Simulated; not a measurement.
```xyz
8
Lattice="3.0577 0.0000 0.0000 -1.5288 2.6480 0.0000 0.0000 0.0000 19.9861" Properties=species:S:1:pos:R:3 pbc="T T T"
Li     0.0000     0.0000     0.0000
Li     0.0000     3.5307     2.4975
Li     0.0000     1.7653     4.9951
Li     0.0000     3.5307     7.4940
Li     0.0000     1.7653     9.9930
Li     0.0000     3.5307    12.4920
Li     0.0000     1.7653    14.9910
Li     0.0000     3.5307    17.4886
```

Method: PBE (plane waves to 420 eV, PAW). Scalar-relativistic, without spin–orbit coupling. Its k-point mesh 27×27×6, Fermi–Dirac width 0.1 eV.

### Question
Which polytype is this, and how does it compare with the cubic form?

### Answer
Li 8H (hchhhhhc), stacking ACBCBCBC, hexagonality 75 %, space group P-6m2 (a stacking that need not occur in nature); 0 meV/atom against 3C, layer spacing over a = 0.8170 (ideal 0.8165).
